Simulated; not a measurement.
VN (model structure, P-43m, No. 215), treated with LDA (plane waves, PAW).

Numerical settings: plane-wave cutoff 520 eV, 14×14×14 k mesh, Fermi–Dirac smearing 0.05 eV, spin-polarised with parallel moments, scalar-relativistic PAW data made under PBE.

Cell (relaxed at this level):

```xyz
8
Lattice="4.0412 0.0000 0.0000 0.0000 4.0412 0.0000 0.0000 0.0000 4.0411" Properties=species:S:1:pos:R:3 pbc="T T T"
V      0.9406     0.9406     0.9406
V      3.1006     3.1006     0.9406
V      0.9406     3.1006     3.1005
V      3.1006     0.9406     3.1005
N      1.0510     1.0510     2.9901
N      2.9902     2.9902     2.9901
N      1.0510     2.9902     1.0510
N      2.9902     1.0510     1.0510
```
Starting moments (μB, in the order of the record's atoms V V V V N N N N): 2.0 2.0 2.0 2.0 0.0 0.0 0.0 0.0.

Predict the bulk modulus.


- bulk modulus = 359 GPa

The run finds no gap.

Note: the starting moments vanished in the run, and other orders were not tried; the bulk modulus is −V dP/dV from two relaxed cells at ±2 % in volume; the cell keeps the symmetry of its start, so it can be a saddle point.

The computed numbers hold no vibrational or temperature effects.

The result took very roughly 24 core-minutes.

A model structure was made by putting elements into a prototype or built by hand; it is no filed structure, need not be a known phase, and can be a saddle point held by its symmetry.

The program is a first-principles code.
